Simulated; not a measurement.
```yaml
crystal:
  lattice:
    - [3.05649, 0.00000, 0.00000]
    - [-1.52824, 2.64700, 0.00000]
    - [0.00000, 0.00000, 29.96907]
  atoms:
    - { symbol: Li, position: [0.00000, 0.00000, 0.00000] }
    - { symbol: Li, position: [0.33333, 0.66667, 0.08336] }
    - { symbol: Li, position: [0.66667, 0.33333, 0.16668] }
    - { symbol: Li, position: [0.00000, 0.00000, 0.25000] }
    - { symbol: Li, position: [0.33333, 0.66667, 0.33332] }
    - { symbol: Li, position: [0.66667, 0.33333, 0.41664] }
    - { symbol: Li, position: [0.00000, 0.00000, 0.50000] }
    - { symbol: Li, position: [0.66667, 0.33333, 0.58336] }
    - { symbol: Li, position: [0.33333, 0.66667, 0.66668] }
    - { symbol: Li, position: [0.00000, 0.00000, 0.75000] }
    - { symbol: Li, position: [0.66667, 0.33333, 0.83332] }
    - { symbol: Li, position: [0.33333, 0.66667, 0.91664] }
```

Level of theory: PBE (plane waves to 420 eV, PAW). No spin–orbit coupling. Its k-point mesh 27×27×4, Fermi–Dirac width 0.1 eV.

Q: This stack holds a planar fault. Which, and at what energy?

A: 2 × twin boundary in 3C of Li (in a parent form that need not be the stable one), layers hccccchccccc; about 0 mJ/m² each.
